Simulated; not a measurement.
The reference is a 16-atom supercell of BN in the zinc blende structure (space group F-43m, No. 216; a = 3.625 Å) at its relaxed geometry.

Computed with Kohn–Sham DFT with the PBE functional, run with PAW and 420 eV plane waves, spin-orbit coupling left out.

One neutral defect a cell, atoms relaxed at fixed cell.

One change was made to it. Results:

The largest displacement of a host atom from its site in the perfect cell is 0.18 Å; the pressure goes from zero to 58.6 GPa.

Which of these changes matches the shifts?
A) Li interstitial (started 1.57 Å from the nearest host atom), symmetric start
B) As on a N site
C) Al on a B site, symmetric start
D) Bi on a N site

B, As on a N site. For comparison, the pressure in the other runs: Al on a B site, symmetric start gives 36.6 GPa; Bi on a N site gives 95.0 GPa; Li interstitial (started 1.57 Å from the nearest host atom), symmetric start gives 25.8 GPa.

In so small a cell the defect repeats every few ångströms: this is an ordered compound, not a dilute defect. The mesh was chosen for an insulator and is coarse for the gapless case. Defects with a symmetric start kept the site's symmetry and may sit on a saddle; the others started slightly shaken. Seeded moments were not kept for As on a N site, Al on a B site, Bi on a N site and Li interstitial (started 1.57 Å from the nearest host atom).
